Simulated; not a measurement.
Unnamed-code run on CaBr2 (P1, 6 atoms in the cell): self-consistent single point.

Level of theory: LDA (PW92), default PAW files made with PBE (plane waves; the unnamed code).

The change in words: 1 x 1 x 1 supercell, one Br atom moved by 0.02 angstrom along z; scf.occupations.method: fixed → fermi_dirac; scf.occupations.width: default → 0.0037 Ry. Reference geometry:
```xyz
6
Lattice="6.6882 0.0000 0.0000 0.0000 6.9401 0.0000 0.0000 0.0000 4.3876" Properties=species:S:1:pos:R:3 pbc="T T T"
Ca     0.0000     0.0000     0.0000
Ca     3.3441     3.4700     2.1938
Br     1.8423     2.2727     0.0000
Br     4.8460     4.6674     0.0000
Br     5.1864     1.1974     2.1938
Br     1.5018     5.7427     2.1938
```

Reference input (self-consistent single point, DFT, LDA (PW92), plane waves, default PAW files made with PBE): basis.ecutwfc = 30.9 Ry; kpoints.mp_grid.grid = 3 3 5; hamiltonian.xc = lda; hamiltonian.pseudopotentials = {kind: paw} (the program's default PAW files); scf.occupations.method = fixed. This run's input differs from it in these lines:

```diff
@@ -9,3 +9,3 @@
     - { symbol: Br, position_ang: [1.842277, 2.272661, 0.000000] }
-    - { symbol: Br, position_ang: [4.845968, 4.667397, 0.000000] }
+    - { symbol: Br, position_ang: [4.845968, 4.667397, 0.019999] }
     - { symbol: Br, position_ang: [5.186400, 1.197368, 2.193799] }
@@ -23,3 +23,4 @@
   occupations:
-    method: fixed
+    method: fermi_dirac
+    width: 0.0037 Ry
 output:
```

The program printed (abridged):

```
SCF iter   1: F=—  HF=-14332.717940 eV  |F-HF|=—  |Δ(HF+E_count)|=         —  Δρ=4.11e-3  dr2=2.24e-2  ethr=1.77e-3  ⟨swp⟩=10.4  Hψ=4177  notcnv=0
all-band conjugate gradients solve this SCF's bands
preconditioner: auto → Resta (q_TF=auto, 2.144 Å⁻¹)
SCF iter   2: F=—  HF=-14332.715928 eV  |F-HF|=—  |Δ(HF+E_count)|=   2.01e-3  Δρ=2.34e-3  dr2=8.79e-3  ethr=4.66e-5  ⟨swp⟩=2.6  Hψ=1259  notcnv=0  defer=36
   [... lines left out ...]
SCF iter   4: F=—  HF=-14332.714423 eV  |F-HF|=—  |Δ(HF+E_count)|=   1.17e-4  Δρ=1.49e-4  dr2=5.49e-5  ethr=1.02e-6  ⟨swp⟩=2.3  Hψ=1046  notcnv=0  defer=36
SCF iter   5: F=—  HF=-14332.714429 eV  |F-HF|=—  |Δ(HF+E_count)|=   6.25e-6  Δρ=2.88e-5  dr2=3.07e-6  ethr=1.14e-7  ⟨swp⟩=2.1  Hψ=1021  notcnv=0  defer=36
SCF iter   6: F=—  HF=-14332.714430 eV  |F-HF|=—  |Δ(HF+E_count)|=   1.07e-6  Δρ=6.82e-6  dr2=1.68e-7  ethr=6.40e-9  ⟨swp⟩=2.0  Hψ=942  notcnv=0  defer=36
SCF iter   7: F=-14332.714430 eV  HF=-14332.714430 eV  |F-HF|=3.25e-9  |Δ(HF+E_count)|=   1.17e-7  Δρ=1.33e-6  dr2=5.80e-9  ethr=2.08e-10  ⟨swp⟩=11.6  Hψ=3377  notcnv=0
SCF 1 converged in 7 iterations: F = -14332.714430 eV  dr2 = 5.80e-9
Free energy (F): -14332.714430 eV
Internal energy: -14332.714430 eV  (E = F + TS)
E sigma→0 (E₀):  -14332.714430 eV
Fermi energy:    3.743513 eV
--- Forces (eV/Å), atoms counted from 1 ---
  atom   1  Ca    -0.00000559    -0.00001348     0.00176178
  atom   2  Ca    -0.00098991    -0.00080203     0.02746300
  atom   3  Br     0.09547739     0.04407530     0.00245208
  atom   4  Br    -0.09449052    -0.04327873    -0.03919354
  atom   5  Br     0.09542765    -0.04412239     0.00384671
  atom   6  Br    -0.09541889     0.04413881     0.00368999
--- Stress (GPa, compression-positive) ---
       -2.682450       0.000833      -0.033516
        0.000833      -2.657955      -0.022820
       -0.033516      -0.022820      -3.053572
  P = ⅓ Tr σ = -2.7980 GPa (-27.980 kbar)
  The stress holds the Pulay correction. Without it, at fixed plane waves, as pw.x and ABINIT print it: P = -2.8160 GPa
```

The run converged in 7 iterations. Against the reference run the free energy is nearly the same (within 1 meV/atom), the pressure stays at -2.80 GPa, the largest force goes from 0.105 to 0.111 eV/Å and the gap on the mesh stays at 4.211 eV.

The starting cell comes from a database of computed structures (which also holds hypothetical and non-ambient phases and stackings), without a prior relaxation at this level. Its lattice was rescaled by up to half a per cent. For this run, on top of that: 1 x 1 x 1 supercell, one Br atom moved by 0.02 angstrom along z. The unnamed code's pressure includes its estimate of the finite-basis (Pulay) stress.

Keys are those of the unnamed code.
